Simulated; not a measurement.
Data:

Host crystal: rock-salt TiC, a metal or without a clear band gap (PBE).

End structure of F on the 1x1 (100) surface of rock-salt TiC (cut with top plane C + Ti), one in a 1x1 cell, started at the site 'top Ti':

```xyz
9
Lattice="3.0639 0.0000 0.0000 0.0000 3.0639 0.0000 0.0000 0.0000 25.5000" Properties=species:S:1:pos:R:3 pbc="T T T"
C      0.0000     0.0000     9.4610
Ti     1.5320     1.5320     9.5815
C      1.5320     1.5320    11.6665
Ti     0.0000     0.0000    11.6842
C      0.0000     0.0000    13.8030
Ti     1.5320     1.5320    13.8722
C      1.5320     1.5320    15.9592
Ti     0.0000     0.0000    16.2289
F      3.0639     0.0000    17.9921
```

Set-up: 9 atoms, 6.6 Å thick at the start under the adsorbate (thin: gaps and levels are the slab's own); mesh 10x10x1; 0.1 eV smearing; dipole correction on; 4 atoms held, the rest relaxed; symmetry of the start imposed; no spin, no spin-orbit, no U, no dispersion correction. At the end it is bonded to Ti. In PBE it is, or lies within 0.03 eV of, the lowest of the starts that converged.

A negative adsorption energy means that the adsorbate is more stable on the surface than in its reference.

Problem. Estimate the work function of the top face that the program with PBE returns for this input.

Solution. 8.74 eV

Problem. Give the adsorption energy against ½ F2(g) at the level PBE.

Solution. -2.40 eV

Problem. What is the computed change of the work function (PBE)?

Solution. 4.28 eV

Problem. What is the computed change of the step from the bottom to the top vacuum level, against the clean slab (PBE)?

Solution. 4.22 eV
